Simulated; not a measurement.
```xyz
7
Lattice="2.9296 0.0000 0.0000 -1.4648 2.5371 0.0000 0.0000 0.0000 16.9300" Properties=species:S:1:pos:R:3 pbc="T T T"
Au     0.0000     0.0000     0.0042
Au     0.0000     3.3828     2.4275
Au     0.0000     1.6914     4.8399
Au     0.0000     0.0000     7.2529
Au     0.0000     3.3828     9.6653
Au     0.0000     1.6914    12.0887
Au     0.0000     3.3828    14.5114
```

The numbers are results of PBE (plane waves to 420 eV, PAW), not measurements. Spin–orbit coupling is left out. Its k-point mesh 27×27×7, Fermi–Dirac width 0.1 eV.

Problem. Which polytype is this, and how does it compare with the cubic form?

Solution. Au 7H (hcccchc), stacking ACBACBC, hexagonality 29 %, space group P-3m1 (a stacking that need not occur in nature); +2 meV/atom against 3C, layer spacing over a = 0.8256 (ideal 0.8165).
